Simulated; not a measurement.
Start of a relaxation of tetragonal ZrO2 (1 0 0) on zinc-blende InAs (1 1 0) (film strained to the substrate, started from cuts of the bulks and a machine-learned relaxation), prepared with a machine-learned potential:

```yaml
crystal:
  lattice:
    - [8.74788, 0.00000, 0.01452]
    - [0.00000, 6.18568, -0.02366]
    - [0.77940, -0.62823, 29.98815]
  atoms:
    - { symbol: As, position: [0.09940, 0.80602, 0.04564] }
    - { symbol: As, position: [0.60052, 0.63766, 0.07442] }
    - { symbol: As, position: [0.90010, 0.22491, 0.12877] }
    - { symbol: As, position: [0.43369, 0.33806, 0.10433] }
    - { symbol: As, position: [0.61947, 0.76699, 0.19536] }
    - { symbol: As, position: [0.13311, 0.75353, 0.18862] }
    - { symbol: As, position: [0.37179, 0.26941, 0.26184] }
    - { symbol: As, position: [0.87585, 0.27288, 0.26600] }
    - { symbol: As, position: [0.12735, 0.78005, 0.33355] }
    - { symbol: As, position: [0.63548, 0.78306, 0.33770] }
    - { symbol: As, position: [0.89618, 0.27673, 0.41199] }
    - { symbol: As, position: [0.38794, 0.36413, 0.41321] }
    - { symbol: In, position: [0.62893, 0.01788, 0.12344] }
    - { symbol: In, position: [0.17620, 0.01235, 0.11984] }
    - { symbol: In, position: [0.89663, 0.49108, 0.06203] }
    - { symbol: In, position: [0.34931, 0.59032, 0.02378] }
    - { symbol: In, position: [0.12216, 0.01582, 0.26055] }
    - { symbol: In, position: [0.62427, 0.02915, 0.26674] }
    - { symbol: In, position: [0.37983, 0.49613, 0.18756] }
    - { symbol: In, position: [0.87091, 0.52371, 0.19492] }
    - { symbol: In, position: [0.62272, 0.10020, 0.39852] }
    - { symbol: In, position: [0.16423, 0.09047, 0.39432] }
    - { symbol: In, position: [0.88242, 0.51765, 0.34125] }
    - { symbol: In, position: [0.38207, 0.53897, 0.33333] }
    - { symbol: Zr, position: [0.05419, 0.23954, 0.51865] }
    - { symbol: Zr, position: [0.72217, 0.90426, 0.51912] }
    - { symbol: Zr, position: [0.39154, 0.57104, 0.51730] }
    - { symbol: Zr, position: [0.05506, 0.74327, 0.56427] }
    - { symbol: Zr, position: [0.71911, 0.40728, 0.56618] }
    - { symbol: Zr, position: [0.38620, 0.07285, 0.56482] }
    - { symbol: O, position: [0.14491, 0.55914, 0.51088] }
    - { symbol: O, position: [0.81058, 0.22496, 0.51359] }
    - { symbol: O, position: [0.47970, 0.89497, 0.50921] }
    - { symbol: O, position: [0.30528, 0.23579, 0.51230] }
    - { symbol: O, position: [0.97400, 0.90293, 0.51000] }
    - { symbol: O, position: [0.64084, 0.56903, 0.51190] }
    - { symbol: O, position: [0.96957, 0.40994, 0.57857] }
    - { symbol: O, position: [0.63307, 0.07199, 0.57752] }
    - { symbol: O, position: [0.30533, 0.74351, 0.57615] }
    - { symbol: O, position: [0.13057, 0.07816, 0.57409] }
    - { symbol: O, position: [0.80448, 0.74463, 0.57390] }
    - { symbol: O, position: [0.46822, 0.41230, 0.57413] }
    - { symbol: Zr, position: [0.06372, 0.21724, 0.63935] }
    - { symbol: Zr, position: [0.73876, 0.86484, 0.63874] }
    - { symbol: Zr, position: [0.40448, 0.54624, 0.63776] }
    - { symbol: Zr, position: [0.05959, 0.72636, 0.69792] }
    - { symbol: Zr, position: [0.72900, 0.38618, 0.70066] }
    - { symbol: Zr, position: [0.38931, 0.05875, 0.69648] }
    - { symbol: O, position: [0.17293, 0.51468, 0.64724] }
    - { symbol: O, position: [0.82886, 0.16639, 0.65042] }
    - { symbol: O, position: [0.50396, 0.84599, 0.64779] }
    - { symbol: O, position: [0.32817, 0.17347, 0.63392] }
    - { symbol: O, position: [0.00343, 0.84221, 0.63505] }
    - { symbol: O, position: [0.67270, 0.50679, 0.63563] }
    - { symbol: O, position: [0.96861, 0.41678, 0.70530] }
    - { symbol: O, position: [0.61780, 0.08338, 0.71619] }
    - { symbol: O, position: [0.29834, 0.75173, 0.71052] }
    - { symbol: O, position: [0.12886, 0.07917, 0.69953] }
    - { symbol: O, position: [0.79536, 0.75148, 0.70057] }
    - { symbol: O, position: [0.46691, 0.41229, 0.69742] }
    - { symbol: Zr, position: [0.06475, 0.21779, 0.76287] }
    - { symbol: Zr, position: [0.71911, 0.89989, 0.76714] }
    - { symbol: Zr, position: [0.39354, 0.53782, 0.76142] }
    - { symbol: Zr, position: [0.03679, 0.72765, 0.82468] }
    - { symbol: Zr, position: [0.70985, 0.41663, 0.82539] }
    - { symbol: Zr, position: [0.39036, 0.06380, 0.82839] }
    - { symbol: O, position: [0.15366, 0.52698, 0.77347] }
    - { symbol: O, position: [0.82813, 0.21462, 0.77011] }
    - { symbol: O, position: [0.48150, 0.83925, 0.78291] }
    - { symbol: O, position: [0.32712, 0.18648, 0.76089] }
    - { symbol: O, position: [0.97931, 0.86085, 0.76348] }
    - { symbol: O, position: [0.65395, 0.53564, 0.76211] }
    - { symbol: O, position: [0.95268, 0.42310, 0.84096] }
    - { symbol: O, position: [0.64073, 0.10294, 0.83223] }
    - { symbol: O, position: [0.25743, 0.75205, 0.84693] }
    - { symbol: O, position: [0.13393, 0.09706, 0.82513] }
    - { symbol: O, position: [0.77795, 0.75029, 0.82979] }
    - { symbol: O, position: [0.44696, 0.42037, 0.82446] }
    - { symbol: Zr, position: [0.06430, 0.20825, 0.89049] }
    - { symbol: Zr, position: [0.72428, 0.93509, 0.89411] }
    - { symbol: Zr, position: [0.37115, 0.57564, 0.89270] }
    - { symbol: Zr, position: [0.01241, 0.73793, 0.95448] }
    - { symbol: Zr, position: [0.69256, 0.39297, 0.95682] }
    - { symbol: Zr, position: [0.38351, 0.06084, 0.94822] }
    - { symbol: O, position: [0.12993, 0.51387, 0.91863] }
    - { symbol: O, position: [0.83793, 0.22569, 0.91094] }
    - { symbol: O, position: [0.48379, 0.88595, 0.88689] }
    - { symbol: O, position: [0.31759, 0.22662, 0.89183] }
    - { symbol: O, position: [0.97822, 0.87658, 0.88760] }
    - { symbol: O, position: [0.60108, 0.47227, 0.89461] }
    - { symbol: O, position: [0.89700, 0.44761, 0.99185] }
    - { symbol: O, position: [0.62147, 0.06447, 0.95318] }
    - { symbol: O, position: [0.35583, 0.73831, 0.95781] }
    - { symbol: O, position: [0.12920, 0.04450, 0.95139] }
    - { symbol: O, position: [0.78596, 0.71016, 0.94048] }
    - { symbol: O, position: [0.45187, 0.35132, 0.98148] }
```

The numbers are results of PBE (plane waves to 420 eV, PAW), not measurements. Spin–orbit coupling is left out; the runs are not spin-polarised. Its k-point mesh 3×4×1, Fermi–Dirac width 0.05 eV.

Held fixed: cell quantities a, b, gamma; free forces relaxed under 0.04 eV/Å.

Q: What does it relax into, and how much energy is released?

A: The energy falls by 3.281 eV, and the end has space group P1.

```yaml
crystal:
  lattice:
    - [8.74690, -0.00215, -0.13149]
    - [-0.00090, 6.18371, -0.15806]
    - [0.27915, -1.28025, 29.85750]
  atoms:
    - { symbol: As, position: [0.13914, 0.74372, 0.04327] }
    - { symbol: As, position: [0.65363, 0.79278, 0.04314] }
    - { symbol: As, position: [0.89513, 0.26312, 0.12662] }
    - { symbol: As, position: [0.39751, 0.27840, 0.11727] }
    - { symbol: As, position: [0.64808, 0.79307, 0.19427] }
    - { symbol: As, position: [0.15072, 0.79901, 0.19068] }
    - { symbol: As, position: [0.40242, 0.32316, 0.26772] }
    - { symbol: As, position: [0.90101, 0.32259, 0.26990] }
    - { symbol: As, position: [0.15401, 0.83850, 0.33667] }
    - { symbol: As, position: [0.65591, 0.84309, 0.34164] }
    - { symbol: As, position: [0.90937, 0.39517, 0.42321] }
    - { symbol: As, position: [0.39896, 0.39824, 0.41920] }
    - { symbol: In, position: [0.64170, 0.01948, 0.12027] }
    - { symbol: In, position: [0.14928, 0.02596, 0.11528] }
    - { symbol: In, position: [0.88549, 0.53315, 0.06229] }
    - { symbol: In, position: [0.41220, 0.54307, 0.04737] }
    - { symbol: In, position: [0.15189, 0.07270, 0.26310] }
    - { symbol: In, position: [0.65125, 0.06835, 0.26627] }
    - { symbol: In, position: [0.39772, 0.54308, 0.19242] }
    - { symbol: In, position: [0.90162, 0.55026, 0.19666] }
    - { symbol: In, position: [0.65613, 0.18365, 0.40035] }
    - { symbol: In, position: [0.15394, 0.17056, 0.39549] }
    - { symbol: In, position: [0.90678, 0.59025, 0.34421] }
    - { symbol: In, position: [0.40515, 0.59657, 0.34180] }
    - { symbol: Zr, position: [0.00963, 0.21413, 0.52117] }
    - { symbol: Zr, position: [0.68090, 0.87713, 0.52405] }
    - { symbol: Zr, position: [0.34934, 0.54556, 0.51877] }
    - { symbol: Zr, position: [0.02009, 0.72059, 0.56546] }
    - { symbol: Zr, position: [0.68286, 0.38541, 0.56706] }
    - { symbol: Zr, position: [0.34855, 0.05230, 0.56362] }
    - { symbol: O, position: [0.10584, 0.52663, 0.51214] }
    - { symbol: O, position: [0.76477, 0.18885, 0.51164] }
    - { symbol: O, position: [0.44186, 0.86274, 0.50939] }
    - { symbol: O, position: [0.25726, 0.19736, 0.51133] }
    - { symbol: O, position: [0.93116, 0.87243, 0.51330] }
    - { symbol: O, position: [0.60244, 0.54303, 0.51494] }
    - { symbol: O, position: [0.92601, 0.40084, 0.57474] }
    - { symbol: O, position: [0.59143, 0.06882, 0.57575] }
    - { symbol: O, position: [0.26308, 0.74071, 0.57200] }
    - { symbol: O, position: [0.09362, 0.06910, 0.57685] }
    - { symbol: O, position: [0.76533, 0.73663, 0.57857] }
    - { symbol: O, position: [0.42464, 0.39939, 0.57523] }
    - { symbol: Zr, position: [0.05064, 0.18582, 0.64422] }
    - { symbol: Zr, position: [0.71587, 0.83717, 0.64656] }
    - { symbol: Zr, position: [0.38938, 0.50999, 0.64357] }
    - { symbol: Zr, position: [0.05548, 0.69826, 0.69623] }
    - { symbol: Zr, position: [0.73050, 0.34652, 0.70295] }
    - { symbol: Zr, position: [0.38373, 0.02274, 0.69564] }
    - { symbol: O, position: [0.15358, 0.48831, 0.64219] }
    - { symbol: O, position: [0.81701, 0.14274, 0.64802] }
    - { symbol: O, position: [0.48062, 0.81250, 0.64225] }
    - { symbol: O, position: [0.31334, 0.14908, 0.63721] }
    - { symbol: O, position: [0.98448, 0.81639, 0.63767] }
    - { symbol: O, position: [0.65133, 0.47862, 0.63769] }
    - { symbol: O, position: [0.97492, 0.39195, 0.70399] }
    - { symbol: O, position: [0.61631, 0.02936, 0.70703] }
    - { symbol: O, position: [0.29785, 0.70927, 0.70567] }
    - { symbol: O, position: [0.12677, 0.04534, 0.70161] }
    - { symbol: O, position: [0.79619, 0.70697, 0.70286] }
    - { symbol: O, position: [0.47053, 0.37737, 0.70074] }
    - { symbol: Zr, position: [0.06393, 0.20444, 0.76489] }
    - { symbol: Zr, position: [0.72403, 0.87138, 0.76748] }
    - { symbol: Zr, position: [0.39940, 0.51854, 0.76258] }
    - { symbol: Zr, position: [0.04720, 0.71171, 0.82483] }
    - { symbol: Zr, position: [0.71196, 0.41436, 0.83379] }
    - { symbol: Zr, position: [0.40263, 0.06037, 0.82549] }
    - { symbol: O, position: [0.16676, 0.50711, 0.77324] }
    - { symbol: O, position: [0.83708, 0.15778, 0.75366] }
    - { symbol: O, position: [0.48648, 0.82203, 0.77709] }
    - { symbol: O, position: [0.33384, 0.16603, 0.76092] }
    - { symbol: O, position: [0.99013, 0.83310, 0.76647] }
    - { symbol: O, position: [0.66745, 0.50271, 0.76613] }
    - { symbol: O, position: [0.95340, 0.40258, 0.82743] }
    - { symbol: O, position: [0.64451, 0.10891, 0.81874] }
    - { symbol: O, position: [0.27546, 0.76178, 0.84115] }
    - { symbol: O, position: [0.14680, 0.10255, 0.82593] }
    - { symbol: O, position: [0.78812, 0.75190, 0.83189] }
    - { symbol: O, position: [0.45840, 0.42479, 0.82611] }
    - { symbol: Zr, position: [0.06598, 0.22742, 0.88695] }
    - { symbol: Zr, position: [0.74737, 0.88140, 0.90124] }
    - { symbol: Zr, position: [0.38359, 0.59684, 0.88843] }
    - { symbol: Zr, position: [0.08605, 0.79511, 0.95015] }
    - { symbol: Zr, position: [0.71795, 0.38815, 0.95900] }
    - { symbol: Zr, position: [0.40713, 0.09000, 0.94327] }
    - { symbol: O, position: [0.13443, 0.54155, 0.90317] }
    - { symbol: O, position: [0.82981, 0.23880, 0.89906] }
    - { symbol: O, position: [0.50398, 0.90688, 0.88305] }
    - { symbol: O, position: [0.33921, 0.24907, 0.88953] }
    - { symbol: O, position: [0.99282, 0.89626, 0.88699] }
    - { symbol: O, position: [0.62649, 0.54857, 0.89664] }
    - { symbol: O, position: [0.86172, 0.32829, 0.00299] }
    - { symbol: O, position: [0.64275, 0.06084, 0.95141] }
    - { symbol: O, position: [0.33103, 0.77628, 0.94919] }
    - { symbol: O, position: [0.14919, 0.11007, 0.94819] }
    - { symbol: O, position: [0.85320, 0.70227, 0.94851] }
    - { symbol: O, position: [0.47529, 0.37019, 0.97972] }
```
